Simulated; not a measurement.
Subject: the formation energy of MgTe (wurtzite, P6₃mc) from the elements. Reaction: Te (P3₁21) + Mg (hcp) → MgTe (wurtzite). A negative value means that the right-hand side lies lower. The value is per atom of the solid.

MgTe (wurtzite, P6₃mc), 4 atoms in the cell, strained: lattice held at the given values, k-point mesh 8×8×4 on the run's own vectors.
```
CELL_PARAMETERS angstrom
      4.59020     0.00000     0.00000
     -2.29510     3.97523     0.00000
      0.00000     0.00000     7.43781
ATOMIC_POSITIONS crystal
  Mg 0.33333 0.66667 0.99650
  Mg 0.66667 0.33333 0.49650
  Te 0.33333 0.66667 0.37350
  Te 0.66667 0.33333 0.87350
```

Te (P3₁21), 3 atoms in the cell, k-point mesh 12×12×6 on the run's own vectors. Conventional cell: a = 4.3164 Å, b = 4.3164 Å, c = 5.9666 Å, α = 90.00°, β = 90.00°, γ = 120.00°.

Mg (hcp, P6₃/mmc), 2 atoms in the cell, k-point mesh 24×24×12 on the run's own vectors. Conventional cell: a = 3.137 Å, b = 3.137 Å, c = 5.101 Å, α = 90.00°, β = 90.00°, γ = 120.00°.

All numbers come from an electronic-structure code, plane waves with PAW, the program's default PAW set, cutoff 420 eV. The structures are at rest with PBE+D3(BJ), within the held lattices; other levels are single points on them. HSE06 runs on coarser k-point meshes, mended by the PBE difference between the two meshes. Some cells are metallic or hold partly filled levels, where a hybrid on a coarse mesh is less sure. Neutral cells; Fermi-Dirac smearing of at most 0.10 eV in the solids, energies taken to zero width. The lattices are those relaxed with PBE+D3(BJ) or held as stated, so at other levels the solids can be strained, which adds to the spread. A dispersion term (D3(BJ), or D4 for r2SCAN) was computed beside these levels and is taken off wherever the name lacks it. Static lattices, no vibrational contributions. Spin-orbit coupling is left out.

Q: Predict the value from PBE.

A: -0.89 eV/atom, for Te (P3₁21) + Mg (hcp) → MgTe (wurtzite).

Q: What do the other levels give, and how wide is the spread?

A: 
| Functional | value (eV/atom) | less PBE |
|---|---|---|
| HSE06 | -1.07 | -0.18 |

The levels shown span 0.18 eV/atom, from HSE06 (-1.07) to PBE (-0.89).
